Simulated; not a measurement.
Take MgS in the rock salt structure (space group Fm-3m, No. 225; a = 5.203 Å) as the base. Axes: x, y, z lie along the cube axes.

Level of theory: r2SCAN, PAW, 500 eV (spin-orbit coupling left out).

Strains are applied to the cell and any free atomic positions relax; under biaxial strain the out-of-plane vector relaxes too.

One change was made to it. Results:

```tsv
quantity	base	after
smallest direct gap	4.64 eV	4.55 eV
band gap	3.46 eV	3.41 eV
valence-band top at Γ (three highest levels, from the VBM)	0.00, 0.00, 0.00 eV	0.00, -0.06, -0.06 eV
```

**Question.** Which change produced these results?
(A) biaxial strain +0.83 %, plane normal [111], relaxed out of plane
(B) biaxial strain +0.42 %, plane normal [111], relaxed out of plane
(C) biaxial strain +2.08 %, plane normal [111], relaxed out of plane

**Answer.** B, biaxial strain +0.42 %, plane normal [111], relaxed out of plane. For comparison, the band gap in the other runs: biaxial strain +2.08 %, plane normal [111], relaxed out of plane gives 3.20 eV; biaxial strain +0.83 %, plane normal [111], relaxed out of plane gives 3.36 eV.

Semilocal Kohn–Sham gaps tend to fall short of experiment. Stability against distortions was not tested.
